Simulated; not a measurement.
Results of HSE06 (plane waves, PAW) for cubic perovskite TlCdF₃.

Run with plane-wave cutoff 460 eV, 6×6×6 k mesh, Fermi–Dirac smearing 0.01 eV, scalar-relativistic PAW data made under PBE.

The cell is scaled about its equilibrium volume:

```json
[
 {"V (Å³/atom)": "16.717", "P (GPa)": "3.63", "direct gap at Γ (eV)": "9.147", "smallest gap on the k mesh (eV)": "5.409"},
 {"V (Å³/atom)": "17.157", "P (GPa)": "1.70", "direct gap at Γ (eV)": "8.854", "smallest gap on the k mesh (eV)": "5.433"},
 {"V (Å³/atom)": "17.725", "P (GPa)": "-0.41", "direct gap at Γ (eV)": "8.499", "smallest gap on the k mesh (eV)": "5.458"},
 {"V (Å³/atom)": "18.036", "P (GPa)": "-1.41", "direct gap at Γ (eV)": "8.314", "smallest gap on the k mesh (eV)": "5.469"},
 {"V (Å³/atom)": "18.476", "P (GPa)": "-2.65", "direct gap at Γ (eV)": "8.063", "smallest gap on the k mesh (eV)": "5.482"}
]
```

The fundamental gap (5.45 eV at the equilibrium volume, on the SCF mesh) lies elsewhere than Γ–Γ.

Spin–orbit coupling is not included; with these elements it can move the gap by several tenths of an eV or more.

The program is a quantum-chemistry and plane-wave code.
